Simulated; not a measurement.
Consider interstitial Al in rutile TiO2, charge state +3. The step: several atoms move together, Al the farthest; the atom moves 1.48 Å along (0.00, 0.00, 0.50) of the unit cell; the moving atom starts with neighbours 2 O at 1.79, 4 O at 1.98 Å and ends with 2 O at 1.79, 4 O at 1.98 Å. A PBE band (plane-wave PAW, one k-point at (0.250, 0.250, 0.250), 72 host sites, 65 SCF runs with any check of the saddle's order, static, no finite-size correction) gives a forward barrier of 0.21 eV. The saddle point's order was not checked, and it lies on a symmetry element of the cell, where a band can be held. The charge state is imposed; whether it is stable for some Fermi level was not computed. Sites that were not tried may lie lower.

Single points at the band's start and saddle point can refine it. Rough cost of one point, in units of the band's mean SCF on the same machine:

| Level | Cost of one point |
|---|---|
| PBE, a 2×2×2 k-point mesh shifted by half a step | about 4 |
| r2SCAN at 500 eV, one k-point at (0.250, 0.250, 0.250) | about 3 |

Q: Which of these move the barrier by more than 0.1 eV, and how far does each move it?

A: Not one does. PBE, a 2×2×2 k-point mesh shifted by half a step: +0.03 eV; r2SCAN at 500 eV, one k-point at (0.250, 0.250, 0.250): -0.01 eV. Each functional is compared with PBE at the same k-points.

The program is a quantum-chemistry and plane-wave code.
